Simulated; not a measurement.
Cell and atoms of amorphous C$_{128}$:

```
CELL_PARAMETERS angstrom
     10.06314     0.09362    -0.11017
      0.09402     9.73157     0.11224
     -0.10967     0.11041    10.10150
ATOMIC_POSITIONS crystal
  C  0.94123 0.47589 0.52874
  C  0.72375 0.97075 0.58001
  C  0.67536 0.70814 0.57591
  C  0.96762 0.75837 0.63048
  C  0.87004 0.67141 0.11079
  C  0.84209 0.42149 0.79821
  C  0.95941 0.81727 0.25136
  C  0.18986 0.77335 0.77791
  C  0.64134 0.51638 0.24654
  C  0.46050 0.77711 0.40862
  C  0.69117 0.86134 0.10993
  C  0.01441 0.34110 0.53102
  C  0.98375 0.15877 0.13308
  C  0.47963 0.15187 0.25226
  C  0.51336 0.25277 0.47654
  C  0.23489 0.16694 0.12715
  C  0.12997 0.41707 0.45449
  C  0.03360 0.15940 0.87493
  C  0.75170 0.73836 0.16349
  C  0.72523 0.23805 0.64604
  C  0.62554 0.27017 0.90405
  C  0.54650 0.71554 0.82344
  C  0.44023 0.81602 0.81459
  C  0.15902 0.66176 0.45260
  C  0.58112 0.23484 0.03308
  C  0.13732 0.78527 0.52293
  C  0.19223 0.55347 0.24622
  C  0.77702 0.29605 0.51142
  C  0.96744 0.47153 0.83127
  C  0.28532 0.49749 0.69040
  C  0.43138 0.88443 0.49924
  C  0.60765 0.45254 0.37378
  C  0.69060 0.54523 0.58781
  C  0.13327 0.83772 0.88559
  C  0.25588 0.26589 0.82019
  C  0.43754 0.20440 0.01080
  C  0.97091 0.22437 0.76319
  C  0.46805 0.95630 0.83293
  C  0.51282 0.59399 0.75228
  C  0.17020 0.16157 0.89852
  C  0.37732 0.60793 0.72520
  C  0.67119 0.90598 0.34127
  C  0.21875 0.76418 0.11162
  C  0.60740 0.23236 0.26751
  C  0.94665 0.86075 0.37890
  C  0.59895 0.77338 0.34631
  C  0.71413 0.05630 0.83220
  C  0.80947 0.45661 0.54446
  C  0.97208 0.40895 0.24456
  C  0.34285 0.39254 0.58805
  C  0.86440 0.61038 0.98732
  C  0.54658 0.59359 0.15400
  C  0.38598 0.92766 0.14498
  C  0.32759 0.74077 0.76987
  C  0.19013 0.23800 0.68656
  C  0.65529 0.73018 0.90297
  C  0.63866 0.29448 0.15286
  C  0.11878 0.05332 0.52149
  C  0.22486 0.50342 0.95102
  C  0.09964 0.44952 0.31134
  C  0.18874 0.92470 0.51432
  C  0.27022 0.37520 0.46911
  C  0.99985 0.86676 0.90085
  C  0.93543 0.93214 0.15705
  C  0.08649 0.54479 0.51904
  C  0.24194 0.64672 0.35054
  C  0.11506 0.21171 0.17211
  C  0.45643 0.56557 0.06563
  C  0.73104 0.50328 0.82215
  C  0.57767 0.69007 0.46834
  C  0.84078 0.19832 0.98996
  C  0.58296 0.33842 0.68575
  C  0.47430 0.33213 0.58357
  C  0.20906 0.12496 0.61472
  C  0.58599 0.99398 0.91632
  C  0.98072 0.10138 0.47141
  C  0.64283 0.67380 0.23603
  C  0.06281 0.31163 0.67740
  C  0.90259 0.01306 0.37675
  C  0.85205 0.38222 0.17556
  C  0.52882 0.28515 0.81104
  C  0.08045 0.32924 0.23700
  C  0.75427 0.20561 0.87534
  C  0.71273 0.07643 0.67170
  C  0.32952 0.80669 0.19898
  C  0.32352 0.30069 0.36169
  C  0.40001 0.21684 0.85053
  C  0.21710 0.84784 0.00242
  C  0.32872 0.93780 0.56212
  C  0.88556 0.85428 0.82186
  C  0.33212 0.34787 0.22443
  C  0.72154 0.41589 0.17517
  C  0.93039 0.04877 0.22624
  C  0.92977 0.95227 0.00329
  C  0.12214 0.64574 0.13178
  C  0.33614 0.51359 0.04398
  C  0.92448 0.23134 0.48974
  C  0.39745 0.06984 0.77524
  C  0.42461 0.20028 0.38198
  C  0.34924 0.73734 0.32152
  C  0.10903 0.71611 0.67258
  C  0.50770 0.01831 0.17085
  C  0.59496 0.54186 0.47188
  C  0.63666 0.94296 0.20194
  C  0.73594 0.82006 0.62408
  C  0.23377 0.08546 0.01114
  C  0.98636 0.69250 0.17729
  C  0.85747 0.79687 0.70346
  C  0.30111 0.96124 0.03150
  C  0.62330 0.49228 0.71860
  C  0.22107 0.42374 0.82475
  C  0.63828 0.29788 0.40403
  C  0.82717 0.27285 0.75986
  C  0.98894 0.79660 0.50188
  C  0.98150 0.55174 0.94098
  C  0.32483 0.04911 0.65692
  C  0.87911 0.26399 0.09860
  C  0.74864 0.97967 0.42939
  C  0.08457 0.44330 0.75439
  C  0.13756 0.55730 0.65806
  C  0.37129 0.22510 0.14707
  C  0.95752 0.10322 0.99111
  C  0.53597 0.08532 0.03320
  C  0.74686 0.61519 0.90763
  C  0.79911 0.93484 0.90517
  C  0.67519 0.86947 0.96477
  C  0.11090 0.56324 0.00308
  C  0.29339 0.47230 0.17732
```

Methods: PBE, scalar-relativistic without spin-orbit coupling; r2SCAN, scalar-relativistic without spin-orbit coupling. Neutral PBE cell, which sets geometry, pressure and energy: sampling: a 2×2×2 Γ-centred mesh; Fermi-Dirac width 0.01 eV; collinear spin, started from moments on atoms. In the spin-polarised cell the level spacing at the Fermi energy can part levels of unlike spin.

A CHGNet melt-quench gave the starting glass, which DFT then relaxed. The hot cell started wider than the set density and was brought back towards it in steps. It is the lowest in DFT energy of 4 quenches. It is a model cell: composition and starting density were chosen by hand, and all elements were melted together. No dispersion term was used. A short ab initio anneal came between quench and relaxation. Its density started from a set value of 2.76 and ended at 2.58 g/cm³. Cooling (nominally 1600 K/ps over its main leg) ran many orders faster than in experiment, which tends to leave more defects and strain. Values belong to this one cell and scatter from quench to quench. The volume was held where the preparation left it and the shape relaxed.

Problem. Give the pressure, the energy against reference phases and the spacing of the highest filled and lowest empty levels.

Solution. 
```json
{
  "Pressure on a 2×2×2 Γ-centred mesh": "6.93 GPa",
  "Largest force and stress component on that mesh (the relaxation ran on one k-point at (1/4, 1/4, 1/4))": "0.17 eV/Å and 7.0 GPa",
  "Energy relative to graphite (lowest mix at this level among the phases computed, not always the ambient ones)": "0.741 eV/atom",
  "Level spacing at the Fermi energy on a 2×2×2 Γ-centred mesh (PBE)": "0.06 eV",
  "Level spacing at the Fermi energy at the zone centre (PBE)": "0.15 eV",
  "Level spacing at the Fermi energy at the zone centre (r2SCAN)": "0.40 eV",
  "Distance between the nearest levels spread over more than a fifth of the atoms or a third of the atoms of their main element (six at least) (PBE, zone centre)": "0.15 eV",
  "net_moment": "0.02 μB (unpaired spins of both signs, a broken-symmetry state)"
}
```

Problem. At PBE and the zone centre, how localised are the states just below and above the Fermi level (participation number: the atoms over which a state spreads)?

Solution. The highest filled state is spread over 42.3 atoms' worth, largest on C116, with weights by element (charge in smoothed Voronoi cells) C 1.00. The lowest empty state is spread over 35.7 atoms' worth, largest on C40, with weights by element (charge in smoothed Voronoi cells) C 1.00.

The spacing at the Fermi energy is well above the smearing width of 0.01 eV but comparable to the bands' dispersion over the mesh, so it is a value of this cell and mesh.

Neighbours within C-C 1.82 Å count as bonded.

A PBE run started with 1 μB on atoms that lack a bond or may hold spare charge kept moments and lay lower, so the cell was relaxed again with them.
